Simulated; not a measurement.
The parent structure is KNbO₃ in the cubic perovskite structure (space group Pm-3m, No. 221; a = 3.9962 Å). Axes: x, y, z lie along the cube axes.

Method: r2SCAN (PAW; 500 eV plane waves; without spin-orbit coupling).

Before the change:

The pressure is 0.01 GPa.

Now apply this change: the cell is stretched by 1.19 % along z with no lateral relaxation, atoms relaxed at fixed cell.

Task: What happens to the energy relative to the base and pressure?

Result: The energy goes up by 2.3 meV/atom; the pressure (mean of the normal stresses, compression positive) decreases by 2.202 GPa, from 0.01 GPa to -2.20 GPa.

The cells carry an imposed strain or load. No phonon test of stability was made. Many cubic perovskites are stable only at high temperature; tilts and polar distortions were not tested. This is not the structure that KNbO3 has at room temperature and ambient pressure.
